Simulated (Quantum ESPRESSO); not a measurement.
Input and output of a self-consistent single point for Rb2MgCl4 (I4/mmm, 7 atoms in the cell) (Quantum ESPRESSO)

Computed with PBEsol, GBRV 1.5 ultrasoft (PBESOL) pseudopotentials (plane waves; Quantum ESPRESSO).

Input as run:

```fortran
&CONTROL
  calculation = 'scf'
  prefix = 'run'
  outdir = './tmp/'
  pseudo_dir = './'
  tprnfor = .true.
  tstress = .true.
/
&SYSTEM
  ibrav = 0
  nat = 7
  ntyp = 3
  ecutwfc = 40
  ecutrho = 200
  occupations = 'fixed'
  nbnd = 30
/
&ELECTRONS
  conv_thr = 1.0e-11
  mixing_beta = 0.5
/
ATOMIC_SPECIES
Rb    85.4678  rb_pbesol_v1.uspp.F.UPF
Mg    24.3050  mg_pbesol_v1.4.uspp.F.UPF
Cl    35.4500  cl_pbesol_v1.4.uspp.F.UPF
CELL_PARAMETERS {angstrom}
  -2.4948950000     2.4948950000     8.1051950000
   2.4948950000    -2.4948950000     8.1051950000
   2.4948950000     2.4948950000    -8.1051950000
ATOMIC_POSITIONS {crystal}
Rb    0.3569800000    0.3569800000    0.0000000000
Rb    0.6430200000    0.6430200000    0.0000000000
Mg    0.0000000000    0.0000000000    0.0000000000
Cl    0.1548600000    0.1548600000    0.0000000000
Cl    0.8451400000    0.8451400000    0.0000000000
Cl    0.5000000000    0.0000000000    0.5000000000
Cl    0.0000000000    0.5000000000    0.5000000000
K_POINTS {automatic}
5 5 5  0 0 0
```

Log, with long lists cut:

```
     Message from routine setup:
     using ibrav=0 with symmetry is DISCOURAGED, use correct ibrav instead
     G-vector sticks info
     --------------------
     sticks:   dense  smooth     PW     G-vecs:    dense   smooth      PW
     Sum        3251    2595    775                65073    46517    7537

     bravais-lattice index     =            0
     lattice parameter (alat)  =      16.7049  a.u.
     unit-cell volume          =    1361.8354 (a.u.)^3
     number of atoms/cell      =            7
     number of atomic types    =            3
     number of electrons       =        56.00
     number of Kohn-Sham states=           30
     kinetic-energy cutoff     =      40.0000  Ry
     charge density cutoff     =     200.0000  Ry
     scf convergence threshold =      1.0E-11
     mixing beta               =       0.5000
     number of iterations used =            8  plain     mixing
     Exchange-correlation= SLA  PW   PSX  PSC
                           (   1   4  10   8   0   0   0)

     crystal axes: (cart. coord. in units of alat)
               a(1) = (  -0.282232   0.282232   0.916891 )
               a(2) = (   0.282232  -0.282232   0.916891 )
               a(3) = (   0.282232   0.282232  -0.916891 )

     reciprocal axes: (cart. coord. in units 2 pi/alat)
               b(1) = (  0.000000  1.771590  0.545321 )
               b(2) = (  1.771590  0.000000  0.545321 )
               b(3) = (  1.771590  1.771590  0.000000 )

     ./rb_pbesol_v1.uspp.F.UPF
     Pseudo is Ultrasoft + core correction, Zval =  9.0
     Using radial grid of  881 points,  6 beta functions with:
     Q(r) pseudized with  8 coefficients,  rinner =    1.900   1.900   1.900
                                                       1.900   1.900

     ./mg_pbesol_v1.4.uspp.F.UPF
     Pseudo is Ultrasoft, Zval = 10.0
     Using radial grid of  821 points,  7 beta functions with:
     Q(r) pseudized with  8 coefficients,  rinner =    1.200   1.200   1.200
                                                       1.200   1.200

     ./cl_pbesol_v1.4.uspp.F.UPF
     Pseudo is Ultrasoft + core correction, Zval =  7.0
     Using radial grid of  909 points,  6 beta functions with:
     Q(r) pseudized with  8 coefficients,  rinner =    1.300   1.300   1.300
                                                       1.300   1.300

     atomic species   valence    mass     pseudopotential
     Rb                9.00    85.46780     Rb( 1.00)
     Mg               10.00    24.30500     Mg( 1.00)
     Cl                7.00    35.45000     Cl( 1.00)

     16 Sym. Ops., with inversion, found

   Cartesian axes

     site n.     atom                  positions (alat units)
         1        Rb     tau(   1) = (   0.0000000   0.0000000   0.6546238  )
         2        Rb     tau(   2) = (   0.0000000   0.0000000   1.1791590  )
         3        Mg     tau(   3) = (   0.0000000   0.0000000   0.0000000  )
         4        Cl     tau(   4) = (   0.0000000   0.0000000   0.2839796  )
         5        Cl     tau(   5) = (   0.0000000   0.0000000   1.5498032  )
         6        Cl     tau(   6) = (   0.0000000   0.2822323   0.0000000  )
         7        Cl     tau(   7) = (   0.2822323   0.0000000   0.0000000  )

     number of k points=    18
                       cart. coord. in units 2pi/alat
        k(    1) = (   0.0000000   0.0000000   0.0000000), wk =   0.0160000
        k(    2) = (   0.3543181   0.3543181   0.0000000), wk =   0.0640000
        k(    3) = (   0.7086361   0.7086361   0.0000000), wk =   0.0640000
   [... 15 lines left out ...]

     Dense  grid:    65073 G-vectors     FFT dimensions: (  75,  75,  75)

     Smooth grid:    46517 G-vectors     FFT dimensions: (  72,  72,  72)

     Initial potential from superposition of free atoms

     starting charge      54.6882, renormalised to      56.0000

     negative rho (up, down):  2.038E-01 0.000E+00

     Self-consistent Calculation

     iteration #  1     ecut=    40.00 Ry     beta= 0.50
     Davidson diagonalization with overlap
     ethr =  1.00E-02,  avg # of iterations =  2.9

     Threshold (ethr) on eigenvalues was too large:
     Diagonalizing with lowered threshold

     Davidson diagonalization with overlap
     ethr =  5.71E-04,  avg # of iterations =  1.7

     negative rho (up, down):  1.999E-01 0.000E+00

     total energy              =    -365.12439165 Ry
     estimated scf accuracy    <       0.30170663 Ry

     iteration #  2     ecut=    40.00 Ry     beta= 0.50
     Davidson diagonalization with overlap
     ethr =  5.39E-04,  avg # of iterations =  3.6

     negative rho (up, down):  1.985E-01 0.000E+00

     total energy              =    -365.17353092 Ry
     estimated scf accuracy    <       0.02341751 Ry

     iteration #  3     ecut=    40.00 Ry     beta= 0.50
     Davidson diagonalization with overlap
     ethr =  4.18E-05,  avg # of iterations =  5.4

     negative rho (up, down):  1.982E-01 0.000E+00

     total energy              =    -365.17521920 Ry
     estimated scf accuracy    <       0.00296899 Ry

   [... 6 blocks of this kind left out ...]

     iteration # 10     ecut=    40.00 Ry     beta= 0.50
     Davidson diagonalization with overlap
     ethr =  5.27E-13,  avg # of iterations =  3.3

     negative rho (up, down):  1.974E-01 0.000E+00

     total energy              =    -365.17549320 Ry
     estimated scf accuracy    <          3.9E-11 Ry

     iteration # 11     ecut=    40.00 Ry     beta= 0.50
     Davidson diagonalization with overlap
     ethr =  1.00E-13,  avg # of iterations =  3.4

     negative rho (up, down):  1.974E-01 0.000E+00

     End of self-consistent calculation

          k = 0.0000 0.0000 0.0000 (  5879 PWs)   bands (ev):

   -71.4879 -38.4565 -38.4565 -38.4251 -22.2683 -22.2606 -11.5688 -10.8654
   -10.5177 -10.4770  -6.3879  -6.3836  -6.3836  -6.3766  -6.3766  -6.3564
    -0.8476  -0.8476  -0.2517   0.3562   0.9803   1.2256   1.2256   1.2905
     1.2905   1.5978   1.6627   1.6627   6.6427   7.7709

          k = 0.3543 0.3543 0.0000 (  5815 PWs)   bands (ev):

   -71.4879 -38.4566 -38.4566 -38.4251 -22.2659 -22.2600 -11.4459 -10.9714
   -10.5259 -10.4934  -6.4256  -6.4160  -6.3706  -6.3615  -6.3556  -6.3404
    -1.3581  -0.3236  -0.1795   0.4436   0.6325   0.8414   1.0211   1.3113
     1.3482   1.5529   1.5883   1.7121   7.6442   8.3938

   [... 16 blocks of this kind left out ...]

     highest occupied, lowest unoccupied level (ev):     1.8461    6.6427

!    total energy              =    -365.17549320 Ry
     estimated scf accuracy    <          3.3E-12 Ry

     The total energy is the sum of the following terms:
     one-electron contribution =    -197.12981656 Ry
     hartree contribution      =     113.18455775 Ry
     xc contribution           =     -80.30090434 Ry
     ewald contribution        =    -200.92933005 Ry

     convergence has been achieved in  11 iterations

     negative rho (up, down):  1.974E-01 0.000E+00

     Forces acting on atoms (cartesian axes, Ry/au):

     atom    1 type  1   force =     0.00000000    0.00000000    0.00122010
     atom    2 type  1   force =     0.00000000    0.00000000   -0.00122010
     atom    3 type  2   force =     0.00000000    0.00000000    0.00000000
     atom    4 type  3   force =     0.00000000    0.00000000   -0.00186978
     atom    5 type  3   force =     0.00000000    0.00000000    0.00186978
     atom    6 type  3   force =    -0.00000000   -0.00000000   -0.00000000
     atom    7 type  3   force =     0.00000000    0.00000000    0.00000000

     Total force =     0.003157     Total SCF correction =     0.000003

     negative rho (up, down):  1.974E-01 0.000E+00
          total   stress  (Ry/bohr**3)                   (kbar)     P=       -5.11
  -0.00002957  -0.00000000   0.00000000           -4.35       -0.00        0.00
   0.00000000  -0.00002957  -0.00000000            0.00       -4.35       -0.00
   0.00000000   0.00000000  -0.00004509            0.00        0.00       -6.63

   JOB DONE.
```

The run converged in 11 iterations.

The starting cell comes from a database of computed structures (which also holds hypothetical and non-ambient phases and stackings), without a prior relaxation at this level.

Cost on one core of a shared machine: roughly 3 min.
